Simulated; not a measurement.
Functionals compared on the (100) surface of silicon, c(4x2) alternately buckled dimers (bottom of the slab: dihydride, held), in the program (plane waves, PAW). The structure was relaxed with PBE; the other rows are single points on it. Cutoff 420 eV (500 eV for r2SCAN). HSE06 used the coarser mesh 2x3x1.

Set-up: 40 atoms, 10.7 Å thick at the start with caps and adatoms (thin: gaps and levels are the slab's own); mesh 4x4x1; 0.025 eV smearing; dipole correction on; 16 atoms held, the rest relaxed; held to the start's symmetry, so lower structures may exist; no spin, no spin-orbit, no U. In PBE it is, or lies within 0.01 eV a 1x1 cell of, the lowest of the 5 structures of its composition computed so far; subsurface sites and larger cells were not tried. These notes are the PBE run's.

```tsv
functional	gap of the slab on its k-mesh (eV)	highest filled level below the top vacuum level (eV)	rough cost of the single point
PBE	0.30	5.13	–
r2SCAN	___	___	around 4 core-minutes (rough)
```

Problem. Complete the blanks.

Solution. 
- r2SCAN, gap of the slab on its k-mesh (eV): 0.44
- r2SCAN, highest filled level below the top vacuum level (eV): 5.31

The program is a code for electronic structure.
